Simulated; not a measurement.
System: fcc Fe (high-temperature phase). Method: r²SCAN (plane waves, PAW).

Run with plane-wave cutoff 560 eV, 26×26×26 k mesh, Fermi–Dirac smearing 0.05 eV, spin-polarised start, scalar-relativistic PAW data made under PBE.

Computed at the level's own relaxed cell.

Predict the lattice constant a and bulk modulus B0.


* **lattice constant a**: 3.650 Å
* **bulk modulus B0**: 171 GPa

The run finds no gap.

Note: the magnetic order was assumed, not searched for or taken from measurement; the bulk modulus is −V dP/dV from two relaxed cells at ±2 % in volume.
